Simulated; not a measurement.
We consider Ag₂S (within 0.1 Å of Cmcm, No. 63, 12 atoms in the cell; start mp-1102900), described by HSE06 (PAW).

Run with plane-wave cutoff 460 eV, 6×4×4 k mesh (along the axes of the cell as run), Fermi–Dirac smearing 0.01 eV, no spin polarisation, scalar-relativistic PAW data made under PBE.

Cell (relaxed with PBEsol):

```
Ag2S
1.0
    4.17094     0.00000     0.21032
    0.00000     7.20915     0.00000
   -3.55319     0.00000     7.55806
Ag S
8 4
Cartesian
  1.50721   0.00005   5.88109
 -0.88946   7.20911   1.88730
 -2.66606   3.60462   5.66633
  3.28381   3.60453   2.10206
 -0.32557   1.80232   4.26544
  0.94332   5.40684   3.50295
 -0.83327   5.40689   7.28198
  1.45102   1.80226   0.48641
  0.15676   1.80267   6.68865
  0.46100   5.40649   1.07974
 -1.31560   5.40724   4.85877
  1.93335   1.80191   2.90962
```

Predict the band gap.


* **band gap**: 2.13 eV (on the SCF k mesh)

Note: cell and atoms aren't relaxed at this level (pressure 4.8 GPa).

Spin–orbit coupling is not included.

A start named mp-… is a Materials Project structure, which need not be a measured phase.
